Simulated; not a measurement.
Unnamed-code run on MgO (Fm-3m, 2 atoms in the cell): self-consistent single point.

Method of the run: HSE06, PAW files made with PBE (plane waves; the unnamed code).

```xyz
2
Lattice="0.0000 2.1108 2.1108 2.1108 0.0000 2.1108 2.1108 2.1108 0.0000" Properties=species:S:1:pos:R:3 pbc="T T T"
Mg     0.0000     0.0000     0.0000
O      2.1108     2.1108     2.1108
```

Reference input (self-consistent single point, DFT, HSE06, plane waves, PAW files made with PBE): basis.ecutwfc = 30.9 Ry; kpoints.mp_grid.grid = 9 9 9; hamiltonian.xc = hse06; hamiltonian.pseudopotentials = {kind: paw} (the program's default PAW files); scf.occupations.method = fixed. This run's input differs from it in these lines:

Unnamed-code input:
```diff
@@ -10,3 +10,3 @@
 basis:
-  ecutwfc: 30.9 Ry
+  ecutwfc: 27.9 Ry
 kpoints:
```

Output, abridged:

```
   [... inner SCF lines left out ...]
SCF 1 stopped early in 3 iterations: F = -2494.123065 eV  dr2 = 2.04e-3
Functional: x = pbe(κ = 0.804, μ = 0.2195149727645171) + 0.25 (exact − pbe) at short range (hse, ω = 0.20786987370883472 Å⁻¹), c = pbe(β = 0.06672455060314922); HSE06 as pw.x's `hse` composes it (authors' and Libxc's form: `xc: wpbeh`)
Exchange kernel: α = 0.2500, screened, ω = 0.2079 Å⁻¹, Wigner–Seitz truncation, v(0) = 1046.8844 eV·Å³, q-mesh 9×9×9, nearest image of the exchange supercell L = 26.87 Å, pair-density grid 12×12×12, without the augmentation charges, whose exchange [...]
SCF 2 stopped early in 6 iterations: F = -2494.334055 eV  dr2 = 2.83e-6
hybrid outer 1: dexx = +3.747e-3 eV, tail = 3.55e-5 eV
Exchange kernel: α = 0.2500, screened, ω = 0.2079 Å⁻¹, Wigner–Seitz truncation, v(0) = 1046.8844 eV·Å³, q-mesh 9×9×9, nearest image of the exchange supercell L = 26.87 Å, pair-density grid 12×12×12, without the augmentation charges, whose exchange [...]
SCF 3 converged in 4 iterations: F = -2494.334021 eV  dr2 = 2.32e-10
hybrid outer 2: dexx = +1.923e-7 eV, tail = 9.89e-9 eV, Δε = 4.32e-3 eV (about 1.41e-4 eV left of the loop's levels)
the search or the solves at the SCF's close seem to have found levels that the self-consistency loop had missed (the run counts 1) …
hybrid SCF converged: 2 outer / 10 inner (+3 warm-up), last move |dexx| = 1.92e-7 eV, tail = 9.89e-9 eV
Stability not checked (fock_operator)
Free energy (F): -2494.334021 eV
Frozen-core exchange: fock
Internal energy: -2494.334021 eV  (E = F + TS)
E sigma→0 (E₀):  -2494.334021 eV
Fermi energy:    6.718145 eV
--- Forces (eV/Å), atoms counted from 1 ---
  atom   1  Mg    -0.00000000     0.00000000     0.00000000
  atom   2  O      0.00000000    -0.00000000    -0.00000000
--- Stress (GPa, compression-positive) ---
       -2.323752      -0.000000      -0.000000
        0.000000      -2.323752      -0.000000
       -0.000000      -0.000000      -2.323752
  P = ⅓ Tr σ = -2.3238 GPa (-23.238 kbar)
  The stress holds the Pulay correction. Without it, at fixed plane waves, as pw.x and ABINIT print it: P = -3.6422 GPa
```

The run converged, with 13 iterations in all over 3 SCF loops. Against the reference run the free energy rises by 5.9 meV/atom, the pressure hardly changes (-2.28 to -2.32 GPa) and the gap on the mesh hardly changes (6.413 to 6.414 eV).

The starting cell comes from a database of computed structures (which also holds hypothetical and non-ambient phases and stackings), without a prior relaxation at this level. Its lattice was rescaled by a random factor within 2.5 % of one. The unnamed code's pressure includes its estimate of the finite-basis (Pulay) stress. Without the estimate this run gives -3.64 GPa. The cutoff lies below the one recommended for these files.

Cost on one core of a shared machine: roughly 40 s.
